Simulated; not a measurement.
Starting geometry of a relaxation of a model of amorphous Al28O42W, as a relaxation without the moments of this run left it. It is a model cell: composition and starting density were chosen by hand, and all elements were melted together. Formal charges leave 6 electrons over.

```xyz
71
Lattice="9.2072 0.0000 0.0000 0.0000 9.2072 0.0000 0.0000 0.0000 9.2072" Properties=species:S:1:pos:R:3 pbc="T T T"
Al     5.4322     5.1413     6.4022
Al     2.8599     3.7356     5.8710
Al     3.6125     0.6443     1.4420
Al     9.1634     8.1389     2.3849
Al     0.1521     3.5879     5.6291
Al     7.1278     3.2973     1.6562
Al     0.3494     5.0905     3.0015
Al     6.8696     5.8795     3.2542
Al     8.7002     1.0914     4.1482
Al     2.2148     6.8477     1.0399
Al     6.8866     0.0472     6.4348
Al     6.4624     3.1981     4.8164
Al     0.9593     8.9057     6.4591
Al     2.6325     3.9153     0.9358
Al     2.5447     2.7289     3.3982
Al     8.7268     1.0306     8.9199
Al     6.8388     8.7049     1.5660
Al     2.3730     6.0207     7.5141
Al     2.5092     1.6465     8.0864
Al     7.0197     2.8906     8.0041
Al     4.1016     0.7894     5.7423
Al     5.6667     1.1589     3.3640
Al     7.1668     6.7521     8.3399
Al     8.8192     6.3318     6.2959
Al     4.6274     8.3314     8.3773
Al     3.9155     5.6263     3.4586
Al     0.4436     4.1869     8.3278
Al     2.5845     8.6032     3.8448
O      7.4378     0.7025     2.9571
O      5.0757     8.7961     6.7342
O      3.3745     7.0790     4.1653
O      8.1873     2.7633     4.5685
O      6.1882     7.9621     0.0443
O      8.3894     5.5247     7.9250
O      6.0060     2.8915     3.0470
O      5.6621     5.8414     7.9884
O      1.1152     7.1617     6.7700
O      1.5528     2.6943     4.9206
O      1.7385     2.9904     8.8871
O      3.3820     7.0695     8.7165
O      6.1235     3.6861     0.1988
O      7.9278     4.7186     2.3930
O      3.4777     2.2324     6.6962
O      0.8209     0.0408     3.4931
O      0.8397     6.6357     2.2559
O      8.3288     2.5755     0.5279
O      7.4557     7.4931     6.7044
O      5.2736     0.2701     1.8850
O      2.4881     9.1371     5.6643
O      6.1879     5.1795     4.7738
O      1.4089     4.5230     6.7172
O      3.1815     2.2989     1.7823
O      6.0703     3.4863     6.5791
O      1.0091     0.6438     7.9679
O      3.7567     0.9881     3.8736
O      2.6296     8.4507     1.8771
O      1.4223     3.8356     2.4499
O      1.5118     5.4946     9.1078
O      9.0809     5.3125     4.7918
O      3.6020     4.0017     4.2074
O      7.4987     7.4275     2.7259
O      3.2001     5.5521     1.7816
O      3.6873     5.2346     6.5106
O      8.6678     3.1036     7.2338
O      8.6185     0.2647     5.7142
O      8.5738     8.8565     0.8387
O      5.3755     5.6664     2.3656
O      7.1754     1.0591     7.9289
O      3.7016     0.5916     8.8797
O      5.9327     1.2737     5.1761
W      4.8278     5.2699     0.4915
```

Computed with PBE, scalar-relativistic without spin-orbit coupling (plane waves to 420 eV, PAW). Sampling: the zone centre alone; Fermi-Dirac width 0.01 eV; collinear spin, started from moments on atoms (at the end a net moment of 2.0 μB). The cell is held.

Cut-offs for bonds: Al-Al 2.66 Å, Al-O 2.28 Å, Al-W 2.85 Å, O-O 1.58 Å, O-W 2.51 Å, W-W 3.04 Å. Two cations that share two anions don't count as bonded, nor two that share one unless they lie closer than Al-Al 2.59 Å, Al-W 2.77 Å, W-W 2.95 Å.

### Question
What does the relaxation do?

### Answer
The energy falls by 2 meV/atom in 10 steps, and the largest force component goes from 1.10 to 0.024 eV/Å. The calculation finished and met its thresholds. Stress components of up to 6.8 GPa stay. Mean coordination at one set of cut-offs (metal atoms count anions alone where O, N, F or Cl are present): Al 4.50 to 4.50, O 3.12 to 3.12, W 5.00 to 5.00.

### Question
Which 12 atoms move most, and how (Å, apart from the cell's own change and a common shift)?

### Answer

```csv
atom,dx,dy,dz
O67,0.05,-0.12,-0.02
O36,0.06,0.06,-0.08
W71,-0.05,0.03,-0.09
O31,0.07,-0.02,-0.03
Al26,0.05,-0.03,-0.04
O47,0.05,0.05,-0.01
O39,-0.06,-0.02,0.02
O40,0.03,-0.05,0.02
Al23,0.01,0.05,-0.04
Al14,-0.06,0.01,0.00
O46,-0.06,0.00,0.00
O41,-0.02,0.05,0.03
```
